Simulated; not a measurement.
Here is the system:

```
CELL_PARAMETERS angstrom
      3.64203     0.00000     0.00000
      0.00000     3.64203     0.00000
      0.00000     0.00000    20.15061
ATOMIC_POSITIONS crystal
  Li 0.25000 0.75000 0.37828
  Cl 0.75000 0.25000 0.37006
  Li 0.75000 0.25000 0.50000
  Cl 0.25000 0.75000 0.50000
  Li 0.25000 0.75000 0.62172
  Cl 0.75000 0.25000 0.62994
```

No spin polarisation.

All numbers come from PBE/PAW, no spin-orbit coupling, earlier PAW set. Γ-centred 9×9×1 mesh, Fermi–Dirac width 0.05 eV. The cell is a slab with vacuum along z.

**Question.** Predict the smallest direct gap, band gap, layer's space group and gap character.

**Answer.** 
- Smallest direct gap: 5.86 eV
- Band gap: 5.75 eV
- Layer's space group (with vacuum): P4/mmm (No. 123)
- Gap character: indirect, X → Γ

Stability against distortions was not tested. The cell was made from LiCl in the rock salt structure (space group Fm-3m, No. 225) by this change: a free-standing slab of 3 layers (6 atoms, 2 a layer) is cut normal to the z axis, with 15 Å of vacuum and the in-plane cell held at bulk.
